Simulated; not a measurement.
Formation energy of the localised charge states of Mo_Zr in metastable polar orthorhombic ZrO2 (start: the Zr site; 96-site cell, 2×2×2 shifted sampling) against the Fermi level, Zr-rich (Δμ(Zr) = 0.00 eV, Δμ(Mo) = -0.21 eV, bounded by ZrMo2 (Fd-3m); only phases computed here count, gases as isolated molecules at 0 K). Level of theory: PBE, PAW (plane waves to 420 eV).

Charges with a result: +2, +1, 0, −1. Others weren't obtained, and one of them could lie lower, also by skipping a charge.

Cell and caveats: 96-site cell; 2×2×2 shifted k-points; charged states image-corrected; not converged in cell size; flagged in the runs: a host whose relaxation on this sampling wasn't shown to rest, a strain field that reaches the edge of the cell.

| E_F − E_VBM (eV) | q = +2 | q = +1 | q = 0 | q = −1 |
|---|---|---|---|---|
| 0.00 | 2.12 | 3.86 | 5.85 | 9.22 |
| 0.42 | 2.97 | 4.29 | 5.85 | 8.80 |
| 0.85 | 3.82 | 4.71 | 5.85 | 8.37 |
| 1.27 | 4.67 | 5.14 | 5.85 | 7.95 |
| 1.70 | 5.52 | 5.56 | 5.85 | 7.52 |
| 2.12 | 6.37 | 5.99 | 5.85 | 7.10 |
| 2.55 | 7.22 | 6.41 | 5.85 | 6.67 |
| 2.98 | 8.07 | 6.84 | 5.85 | 6.25 |
| 3.40 | 8.92 | 7.26 | 5.85 | 5.82 |

Crossings of the lowest lines: (+2/+1) at 1.74 eV; (+1/0) at 1.99 eV; (0/−1) at 3.37 eV.
